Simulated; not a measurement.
## MgF2: pressure series

Start from MgF₂ (space group Pa-3, No. 205; a = 4.9537 Å; a cell from a computed database, not the rutile phase that MgF₂ takes at ambient pressure).

Cell and atoms are relaxed at each pressure.

Level of theory: DFT with PBEsol, PAW potentials and a 420 eV plane-wave cutoff, no SOC.

| P (GPa) | V (Å³/atom) |
|---|---|
| -1.99 | 10.325 |
| -0.99 | 10.224 |
| 0.30 | 10.102 |
| 0.70 | 10.066 |
| 1.49 | 9.995 |
| 2.99 | 9.869 |
| 4.99 | 9.712 |
| 7.50 | 9.532 |

Task: Fit a third-order Birch–Murnaghan equation of state.

Result: Least squares on P(V) = (3B₀/2)[(V₀/V)^(7/3) − (V₀/V)^(5/3)]·[1 + (3/4)(B₀′ − 4)((V₀/V)^(2/3) − 1)] gives V₀ = 10.13 Å³/atom, B₀ = 108 GPa and B₀′ = 4.2.

Between the base and pressure 7.5 GPa the gap moves from 6.82 eV to 7.28 eV, a mean slope of 61 meV/GPa.

Load acts through the strain it causes; cell and atoms are relaxed under it. Stability against distortions was not tested. Competing phases, rutile among them, were not computed.
